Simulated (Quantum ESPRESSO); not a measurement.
# Quantum ESPRESSO run on CaCrF4 (I4/mcm, 12 atoms in the cell): self-consistent single point

Method of the run: PBEsol, SSSP 1.1.2 efficiency (PBE) pseudopotentials (plane waves; Quantum ESPRESSO).

This input was run:

```fortran
&control
    calculation = 'scf',
    prefix = 'cacrf4',
    outdir = './tmp/',
    pseudo_dir = './',
    tprnfor = .true.,
    tstress = .true.,
/
&system
    ibrav = 0,
    nat = 12,
    ntyp = 3,
    ecutwfc = 50,
    ecutrho = 400,
    occupations = 'smearing',
    smearing = 'mp',
    degauss = 0.0036749,
    nspin = 2,
    starting_magnetization(2) = 0.214,
    input_dft = 'pbesol',
/
&electrons
    conv_thr = 1.0d-10,
    mixing_beta = 0.3,
/
ATOMIC_SPECIES
Ca    40.0780  Ca_pbe_v1.uspp.F.UPF
Cr    51.9961  cr_pbe_v1.5.uspp.F.UPF
F     18.9984  f_pbe_v1.4.uspp.F.UPF
CELL_PARAMETERS angstrom
  -2.7141750000     2.7141750000     5.2922250000
   2.7141750000    -2.7141750000     5.2922250000
   2.7141750000     2.7141750000    -5.2922250000
ATOMIC_POSITIONS angstrom
Ca    0.0000000000    0.0000000000    7.9383375000
Ca    0.0000000000    0.0000000000    2.6461125000
Cr    2.7141750000    0.0000000000    0.0000000000
Cr    0.0000000000    2.7141750000    0.0000000000
F    -0.9985992660    1.7155757340    6.6702145455
F     3.7127742660    0.9985992660   -1.3779895455
F     0.9985992660    1.7155757340    1.3779895455
F     1.7155757340    0.9985992660    3.9142354545
F     3.7127742660    0.9985992660    1.3779895455
F    -0.9985992660    1.7155757340    3.9142354545
F     1.7155757340    0.9985992660    6.6702145455
F     0.9985992660    1.7155757340   -1.3779895455
K_POINTS automatic
5 5 5  0 0 0
```

Output (repeated stretches shortened):

```
     Message from routine setup:
     using ibrav=0 with symmetry is DISCOURAGED, use correct ibrav instead
     G-vector sticks info
     --------------------
     sticks:   dense  smooth     PW     G-vecs:    dense   smooth      PW
     Sum        4625    2297    657               142203    50177    7705

     bravais-lattice index     =            0
     lattice parameter (alat)  =      12.3544  a.u.
     unit-cell volume          =    1052.3751 (a.u.)^3
     number of atoms/cell      =           12
     number of atomic types    =            3
     number of electrons       =       104.00
     number of Kohn-Sham states=           62
     kinetic-energy cutoff     =      50.0000  Ry
     charge density cutoff     =     400.0000  Ry
     scf convergence threshold =      1.0E-10
     mixing beta               =       0.3000
     number of iterations used =            8  plain     mixing
     Exchange-correlation= PBESOL
                           (   1   4  10   8   0   0   0)

     crystal axes: (cart. coord. in units of alat)
               a(1) = (  -0.415159   0.415159   0.809497 )
               a(2) = (   0.415159  -0.415159   0.809497 )
               a(3) = (   0.415159   0.415159  -0.809497 )

     reciprocal axes: (cart. coord. in units 2 pi/alat)
               b(1) = (  0.000000  1.204357  0.617667 )
               b(2) = (  1.204357  0.000000  0.617667 )
               b(3) = (  1.204357  1.204357  0.000000 )

     ./Ca_pbe_v1.uspp.F.UPF
     Pseudo is Ultrasoft + core correction, Zval = 10.0
     Using radial grid of  845 points,  6 beta functions with:
     Q(r) pseudized with  8 coefficients,  rinner =    1.500   1.500   1.500
                                                       1.500   1.500

     ./cr_pbe_v1.5.uspp.F.UPF
     Pseudo is Ultrasoft + core correction, Zval = 14.0
     Using radial grid of  857 points,  6 beta functions with:
   [... lines left out ...]
         6        F      tau(   6) = (   0.5679048   0.1527454  -0.2107768  )
         7        F      tau(   7) = (   0.1527454   0.2624139   0.2107768  )
         8        F      tau(   8) = (   0.2624139   0.1527454   0.5987202  )
         9        F      tau(   9) = (   0.5679048   0.1527454   0.2107768  )
        10        F      tau(  10) = (  -0.1527454   0.2624139   0.5987202  )
        11        F      tau(  11) = (   0.2624139   0.1527454   1.0202739  )
        12        F      tau(  12) = (   0.1527454   0.2624139  -0.2107768  )

     number of k points=    18  Methfessel-Paxton smearing, width (Ry)=  0.0037
                       cart. coord. in units 2pi/alat
        k(    1) = (   0.0000000   0.0000000   0.0000000), wk =   0.0080000
        k(    2) = (   0.2408714   0.2408714   0.0000000), wk =   0.0320000
        k(    3) = (   0.4817427   0.4817427   0.0000000), wk =   0.0320000
   [... 15 lines left out ...]

     Dense  grid:   142203 G-vectors     FFT dimensions: (  80,  80,  80)

     Smooth grid:    50177 G-vectors     FFT dimensions: (  60,  60,  60)

     Initial potential from superposition of free atoms

     starting charge     101.9891, renormalised to     104.0000

     negative rho (up, down):  8.016E-04 5.177E-04
     Self-consistent Calculation

     iteration #  1     ecut=    50.00 Ry     beta= 0.30
     Davidson diagonalization with overlap
     ethr =  1.00E-02,  avg # of iterations =  3.4

     Threshold (ethr) on eigenvalues was too large:
     Diagonalizing with lowered threshold

     Davidson diagonalization with overlap
     ethr =  3.78E-04,  avg # of iterations =  2.6

     negative rho (up, down):  3.663E-04 1.657E-03

     total energy              =    -889.25519520 Ry
     estimated scf accuracy    <       0.38165678 Ry

     total magnetization       =     8.00 Bohr mag/cell
     absolute magnetization    =     8.11 Bohr mag/cell

     iteration #  2     ecut=    50.00 Ry     beta= 0.30
     Davidson diagonalization with overlap
     ethr =  3.67E-04,  avg # of iterations =  2.8

     negative rho (up, down):  0.000E+00 5.832E-03

     total energy              =    -889.28852835 Ry
     estimated scf accuracy    <       0.11494506 Ry

     total magnetization       =     8.00 Bohr mag/cell
     absolute magnetization    =     8.12 Bohr mag/cell

   [... lines left out ...]

     total magnetization       =     8.00 Bohr mag/cell
     absolute magnetization    =     8.17 Bohr mag/cell

     iteration # 13     ecut=    50.00 Ry     beta= 0.30
     Davidson diagonalization with overlap
     ethr =  1.83E-13,  avg # of iterations =  2.3

     negative rho (up, down):  0.000E+00 1.163E-02

     Magnetic moment per site  (integrated on atomic sphere of radius R)
     atom   1 (R=0.149)  charge=  7.5904  magn=  0.0042
     atom   2 (R=0.149)  charge=  7.5904  magn=  0.0042
     atom   3 (R=0.124)  charge= 10.9771  magn=  3.0049
     atom   4 (R=0.124)  charge= 10.9771  magn=  3.0049
     atom   5 (R=0.124)  charge=  6.4590  magn=  0.0170
     atom   6 (R=0.124)  charge=  6.4590  magn=  0.0170
     atom   7 (R=0.124)  charge=  6.4590  magn=  0.0170
     atom   8 (R=0.124)  charge=  6.4590  magn=  0.0170
     atom   9 (R=0.124)  charge=  6.4590  magn=  0.0170
     atom  10 (R=0.124)  charge=  6.4590  magn=  0.0170
     atom  11 (R=0.124)  charge=  6.4590  magn=  0.0170
     atom  12 (R=0.124)  charge=  6.4590  magn=  0.0170
     End of self-consistent calculation

 ------ SPIN UP ------------

          k = 0.0000 0.0000 0.0000 (  6315 PWs)   bands (ev):

   -64.6874 -64.6870 -36.2289 -36.2289 -36.2175 -36.2152 -35.8902 -35.8902
   -32.4222 -32.3970 -16.9152 -16.7698 -16.7698 -16.7573 -16.4495 -16.3806
   -16.3806 -16.1455 -13.5388 -13.4263 -13.4263 -13.1393 -13.1230 -13.1230
    -0.1099  -0.0154   0.6693   0.6693   0.7960   1.1901   1.2041   1.3127
     1.3539   1.3539   1.6576   1.6576   1.8022   1.8670   1.8670   2.4736
     2.5104   2.6203   2.7063   2.9237   2.9756   2.9756   3.0477   3.0477
     7.0151   7.2318   7.2331   7.2841   7.3219   7.3219   7.4021   7.6439
     9.4034   9.4034  10.2879  12.3475  12.6781  13.0080

          k = 0.2409 0.2409 0.0000 (  6272 PWs)   bands (ev):

   -64.6873 -64.6870 -36.2289 -36.2289 -36.2171 -36.2156 -35.8903 -35.8902
   -32.4178 -32.4013 -16.9258 -16.7884 -16.6741 -16.6732 -16.5232 -16.4224
   -16.4031 -16.1904 -13.4927 -13.4028 -13.3167 -13.2291 -13.2120 -13.0989
     0.1041   0.1584   0.5754   0.8084   0.8692   0.9942   1.2029   1.3746
     1.3754   1.4408   1.6932   1.7335   1.8395   1.9057   2.1803   2.2791
     2.3272   2.5013   2.5385   2.5441   2.8909   2.9338   2.9558   3.0100
     7.1149   7.2367   7.2767   7.2825   7.3328   7.3350   7.4479   7.6038
     9.3441   9.4627  10.7386  12.3089  12.8118  12.9781

   [... 16 blocks of this kind left out ...]

 ------ SPIN DOWN ----------

          k = 0.0000 0.0000 0.0000 (  6315 PWs)   bands (ev):

   -60.8343 -60.8338 -32.6748 -32.6748 -32.6611 -32.6574 -32.4172 -32.3921
   -31.6417 -31.6417 -16.8613 -16.7350 -16.7350 -16.7063 -16.4034 -16.3274
   -16.3274 -16.0977 -13.5337 -13.4198 -13.4198 -13.1304 -13.1135 -13.1135
     0.0989   0.1928   0.8917   0.8917   0.9157   1.2441   1.4061   1.4539
     1.4539   1.6184   1.8266   1.8266   1.9746   1.9746   2.0880   2.5503
     2.6246   2.6512   2.7651   2.9954   3.0269   3.0269   3.1243   3.1243
     9.6050  10.5371  10.6266  10.8573  10.8573  10.8796  10.9395  10.9956
    11.6345  11.6345  12.0179  12.4835  12.6959  13.0123

          k = 0.2409 0.2409 0.0000 (  6272 PWs)   bands (ev):

   [... lines left out ...]
     the Fermi energy is     8.8071 ev
!    total energy              =    -889.31604886 Ry
     total magnetization       =     8.00 Bohr mag/cell
     absolute magnetization    =     8.17 Bohr mag/cell
   [... lines left out ...]

     Forces acting on atoms (cartesian axes, Ry/au):

     atom    1 type  1   force =     0.00000000    0.00000000    0.00000000
     atom    2 type  1   force =    -0.00000000   -0.00000000    0.00000000
     atom    3 type  2   force =    -0.00000000   -0.00000000    0.00000000
     atom    4 type  2   force =     0.00000000   -0.00000000   -0.00000000
     atom    5 type  3   force =     0.00347548    0.00347548   -0.00332968
     atom    6 type  3   force =    -0.00347548   -0.00347548    0.00332968
     atom    7 type  3   force =    -0.00347548    0.00347548   -0.00332968
     atom    8 type  3   force =     0.00347548   -0.00347548    0.00332968
     atom    9 type  3   force =    -0.00347548   -0.00347548   -0.00332968
     atom   10 type  3   force =     0.00347548    0.00347548    0.00332968
     atom   11 type  3   force =     0.00347548   -0.00347548   -0.00332968
     atom   12 type  3   force =    -0.00347548    0.00347548    0.00332968

     Total force =     0.016792     Total SCF correction =     0.000016

     negative rho (up, down):  0.000E+00 1.163E-02
          total   stress  (Ry/bohr**3)                   (kbar)     P=      -14.13
  -0.00007535   0.00000000  -0.00000000          -11.08        0.00       -0.00
   0.00000000  -0.00007535  -0.00000000            0.00      -11.08       -0.00
   0.00000000   0.00000000  -0.00013741            0.00        0.00      -20.21

   JOB DONE.
```

The run converged in 13 iterations.

The starting cell comes from a database of computed structures (which also holds hypothetical and non-ambient phases and stackings), without a prior relaxation at this level. The magnetic order is the one reached from the typed start; others were not searched systematically.

Cost on one core of a shared machine: roughly 9 min.
